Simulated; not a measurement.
A structure of hcp Hf (0 0 1) on 3C silicon carbide (1 1 1) (film strained to the substrate, faces as cut) off equilibrium:

```yaml
crystal:
  lattice:
    - [3.09713, 0.00000, 0.08036]
    - [1.54856, 2.68219, 0.03296]
    - [1.69071, 0.37676, 25.15057]
  atoms:
    - { symbol: C, position: [0.94780, 0.07119, 0.06900] }
    - { symbol: C, position: [0.22313, 0.38225, 0.16979] }
    - { symbol: C, position: [0.50254, 0.69886, 0.27085] }
    - { symbol: C, position: [0.76807, 0.02350, 0.37166] }
    - { symbol: C, position: [0.01693, 0.35458, 0.47296] }
    - { symbol: C, position: [0.27546, 0.68149, 0.57773] }
    - { symbol: Si, position: [0.63158, 0.74144, 0.04418] }
    - { symbol: Si, position: [0.90530, 0.05263, 0.14548] }
    - { symbol: Si, position: [0.18579, 0.36864, 0.24582] }
    - { symbol: Si, position: [0.45320, 0.69262, 0.34630] }
    - { symbol: Si, position: [0.70228, 0.02397, 0.44677] }
    - { symbol: Si, position: [0.96491, 0.35085, 0.54677] }
    - { symbol: Hf, position: [0.56916, 0.00633, 0.63893] }
    - { symbol: Hf, position: [0.51846, 0.48070, 0.74637] }
    - { symbol: Hf, position: [0.06859, 0.10597, 0.85201] }
    - { symbol: Hf, position: [0.34341, 0.41396, 0.95621] }
```

Level of theory: PBE (plane waves to 420 eV, PAW). Scalar-relativistic, without spin–orbit coupling; the runs are not spin-polarised. Its k-point mesh 12×12×1, Fermi–Dirac width 0.05 eV.

Problem. What forces act on the atoms (eV/Å, in the order given), and what is the pressure?

Solution. 
```
atom      Fx      Fy      Fz
----  ------  ------  ------
C1     0.036  -0.037   1.129
C2     0.049   0.014   0.403
C3    -0.022   0.036   0.156
C4    -0.045   0.047   0.092
C5     0.040   0.008  -0.545
C6     0.105  -0.054  -2.095
Si7   -0.075  -0.052   0.173
Si8    0.032   0.019  -0.369
Si9   -0.064   0.032  -0.231
Si10  -0.076   0.011  -0.104
Si11   0.051  -0.047   0.220
Si12  -0.084   0.002   1.561
Hf13  -0.174   0.075   0.989
Hf14  -0.020  -0.088  -0.071
Hf15   0.157  -0.016   0.338
Hf16   0.089   0.051  -1.648
```

Pressure: 2.50 GPa.
